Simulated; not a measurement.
Step 2 of the relaxation of F interstitial in bcc Ta, charge 0: positions (Å) and forces (eV/Å). The numbers are results of PBE, PAW (plane waves to 420 eV), not measurements. 4×4×4 shifted k-points, no spin polarisation. The relaxation began from host sites. No random moves were made, so the site's symmetry is held. Other starts of this defect can end lower.

```
55
Lattice="9.9571 0.0000 0.0000 0.0000 9.9571 0.0000 0.0000 0.0000 9.9571" Properties=species:S:1:pos:R:3:forces:R:3 pbc="T T T"
Ta    -0.0485    -0.0485     0.0000   -0.5091   -0.5091    0.0000
Ta     1.6595     1.6595     1.8540    0.0000    0.0000    6.1031
Ta    -0.0030    -0.0030     3.3257   -0.1356   -0.1356    0.1078
Ta     1.6595     1.6595     4.9785    0.0000    0.0000    0.0000
Ta    -0.0030    -0.0030     6.6314   -0.1356   -0.1356   -0.1078
Ta     1.6595     1.6595     8.1031    0.0000    0.0000   -6.1031
Ta    -0.0485     3.3675     0.0000   -0.5091    0.5091    0.0000
Ta     1.6595     4.9798     1.6588    0.0000    0.0793   -0.0196
Ta    -0.0030     3.3221     3.3257   -0.1356    0.1356    0.1078
Ta     1.6595     4.9779     4.9785    0.0000    0.0755    0.0000
Ta    -0.0030     3.3221     6.6314   -0.1356    0.1356   -0.1078
Ta     1.6595     4.9798     8.2983    0.0000    0.0793    0.0196
Ta     0.0009     6.6381     0.0000   -0.0322    0.0000    0.0000
Ta     1.6595     8.2963     1.6588    0.0000   -0.0793   -0.0196
Ta    -0.0002     6.6381     3.3190    0.0120    0.0000    0.0310
Ta     1.6595     8.2982     4.9785    0.0000   -0.0755    0.0000
Ta    -0.0002     6.6381     6.6381    0.0120    0.0000   -0.0310
Ta     1.6595     8.2963     8.2983    0.0000   -0.0793    0.0196
Ta     3.3675    -0.0485     0.0000    0.5091   -0.5091    0.0000
Ta     4.9798     1.6595     1.6588    0.0793    0.0000   -0.0196
Ta     3.3221    -0.0030     3.3257    0.1356   -0.1356    0.1078
Ta     4.9779     1.6595     4.9785    0.0755    0.0000    0.0000
Ta     3.3221    -0.0030     6.6314    0.1356   -0.1356   -0.1078
Ta     4.9798     1.6595     8.2983    0.0793    0.0000    0.0196
Ta     3.3675     3.3675     0.0000    0.5091    0.5091    0.0000
Ta     4.9771     4.9771     1.6561    0.0597    0.0597   -0.0210
Ta     3.3221     3.3221     3.3257    0.1356    0.1356    0.1078
Ta     4.9772     4.9772     4.9785   -0.0129   -0.0129    0.0000
Ta     3.3221     3.3221     6.6314    0.1356    0.1356   -0.1078
Ta     4.9771     4.9771     8.3010    0.0597    0.0597    0.0210
Ta     3.3181     6.6381     0.0000    0.0322    0.0000    0.0000
Ta     4.9771     8.2990     1.6561    0.0597   -0.0597   -0.0210
Ta     3.3192     6.6381     3.3190   -0.0120    0.0000    0.0310
Ta     4.9772     8.2989     4.9785   -0.0129    0.0129    0.0000
Ta     3.3192     6.6381     6.6381   -0.0120    0.0000   -0.0310
Ta     4.9771     8.2990     8.3010    0.0597   -0.0597    0.0210
Ta     6.6381     0.0009     0.0000    0.0000   -0.0322    0.0000
Ta     8.2963     1.6595     1.6588   -0.0793    0.0000   -0.0196
Ta     6.6381    -0.0002     3.3190    0.0000    0.0120    0.0310
Ta     8.2982     1.6595     4.9785   -0.0755    0.0000    0.0000
Ta     6.6381    -0.0002     6.6381    0.0000    0.0120   -0.0310
Ta     8.2963     1.6595     8.2983   -0.0793    0.0000    0.0196
Ta     6.6381     3.3181     0.0000    0.0000    0.0322    0.0000
Ta     8.2990     4.9771     1.6561   -0.0597    0.0597   -0.0210
Ta     6.6381     3.3192     3.3190    0.0000   -0.0120    0.0310
Ta     8.2989     4.9772     4.9785    0.0129   -0.0129    0.0000
Ta     6.6381     3.3192     6.6381    0.0000   -0.0120   -0.0310
Ta     8.2990     4.9771     8.3010   -0.0597    0.0597    0.0210
Ta     6.6381     6.6381     0.0000    0.0000    0.0000    0.0000
Ta     8.2990     8.2990     1.6561   -0.0597   -0.0597   -0.0210
Ta     6.6381     6.6381     3.3208    0.0000    0.0000    0.0060
Ta     8.2989     8.2989     4.9785    0.0129    0.0129    0.0000
Ta     6.6381     6.6381     6.6363    0.0000    0.0000   -0.0060
Ta     8.2990     8.2990     8.3010   -0.0597   -0.0597    0.0210
F      1.6595     1.6595     0.0000    0.0000    0.0000    0.0000
```

The cell's energy here lies 1.18 eV above the relaxed end, reached after 7 steps.
